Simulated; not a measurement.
Worked example: self-consistent single point of RuO2 (P4_2/mnm, 6 atoms in the cell) in the unnamed code.

Method of the run: LDA (PW92), default PAW files made with PBE (plane waves; the unnamed code).

```
CELL_PARAMETERS angstrom
      4.43274     0.00000     0.00000
      0.00000     4.43274     0.00000
      0.00000     0.00000     3.07680
ATOMIC_POSITIONS crystal
  Ru 0.50000 0.50000 0.50000
  Ru 0.00000 0.00000 0.00000
  O  0.80544 0.19456 0.50000
  O  0.19456 0.80544 0.50000
  O  0.30544 0.30544 0.00000
  O  0.69456 0.69456 0.00000
```

Reference input (self-consistent single point, DFT, PBE, plane waves, default PAW files): basis.ecutwfc = 30.9 Ry; kpoints.mp_grid.grid = 6 6 9; hamiltonian.xc = pbe; hamiltonian.pseudopotentials = {kind: paw} (the program's default PAW files); scf.occupations.method = gaussian; scf.occupations.width = 0.0073 Ry. This run's input differs from it in these lines:

Unnamed-code input:
```diff
@@ -18,3 +18,3 @@
 hamiltonian:
-  xc: pbe
+  xc: lda
   pseudopotentials: { kind: paw }
```

The program printed (abridged):

```
SCF iter   1: F=—  HF=-13734.380502 eV  |F-HF|=—  |Δ(HF+E_count)|=         —  Δρ=2.09e-2  dr2=1.83e-1  ethr=1.77e-3  ⟨swp⟩=5.4  Hψ=6492  notcnv=0
all-band conjugate gradients solve this SCF's bands
preconditioner: auto → LDOS
SCF iter   2: F=—  HF=-13734.343538 eV  |F-HF|=—  |Δ(HF+E_count)|=   3.70e-2  Δρ=8.22e-3  dr2=2.32e-2  ethr=3.27e-4  ⟨swp⟩=2.1  Hψ=3251  notcnv=0  defer=61
   [... lines left out ...]
SCF iter   4: F=—  HF=-13734.334917 eV  |F-HF|=—  |Δ(HF+E_count)|=   8.44e-4  Δρ=7.96e-4  dr2=3.29e-4  ethr=6.14e-6  ⟨swp⟩=2.8  Hψ=2882  notcnv=0  defer=61
SCF iter   5: F=—  HF=-13734.334851 eV  |F-HF|=—  |Δ(HF+E_count)|=   6.55e-5  Δρ=2.38e-4  dr2=2.01e-5  ethr=5.88e-7  ⟨swp⟩=2.0  Hψ=2414  notcnv=0  defer=61
SCF iter   6: F=—  HF=-13734.334847 eV  |F-HF|=—  |Δ(HF+E_count)|=   3.79e-6  Δρ=2.03e-5  dr2=1.28e-7  ethr=3.59e-8  ⟨swp⟩=2.1  Hψ=2557  notcnv=0  defer=61
SCF iter   7: F=-13734.334847 eV  HF=-13734.334847 eV  |F-HF|=1.49e-9  |Δ(HF+E_count)|=   1.10e-8  Δρ=4.53e-6  dr2=6.21e-9  ethr=1.79e-10  ⟨swp⟩=7.8  Hψ=6857  notcnv=0
SCF 1 converged in 7 iterations: F = -13734.334847 eV  dr2 = 6.21e-9
Free energy (F): -13734.334847 eV
Internal energy: -13734.314506 eV  (E = F + TS)
E sigma→0 (E₀):  -13734.324677 eV
Entropy (-TS):   -0.020342 eV (-3.390 meV/atom)
Fermi energy:    13.457630 eV
--- Forces (eV/Å), atoms counted from 1 ---
  atom   1  Ru     0.00000000     0.00000000     0.00000000
  atom   2  Ru     0.00000000    -0.00000000     0.00000000
  atom   3  O      0.10644446    -0.10644446     0.00000000
  atom   4  O     -0.10644446     0.10644446     0.00000000
  atom   5  O      0.10644446     0.10644446     0.00000000
  atom   6  O     -0.10644446    -0.10644446     0.00000000
--- Stress (GPa, compression-positive) ---
       -0.917644       0.000000       0.000000
        0.000000      -0.917644       0.000000
        0.000000       0.000000      -1.945619
  P = ⅓ Tr σ = -1.2603 GPa (-12.603 kbar)
  The stress holds the Pulay correction. Without it, at fixed plane waves, as pw.x and ABINIT print it: P = -2.3538 GPa
```

The run converged in 7 iterations. Against the reference run the pressure goes from 15.70 to -1.26 GPa and the largest force goes from 0.031 to 0.151 eV/Å.

The starting cell comes from a database of computed structures (which also holds hypothetical and non-ambient phases and stackings), without a prior relaxation at this level. Its lattice was rescaled by a random factor within 2.5 % of one. Spin polarisation is off. The unnamed code's pressure includes its estimate of the finite-basis (Pulay) stress. Without the estimate this run gives -2.35 GPa.
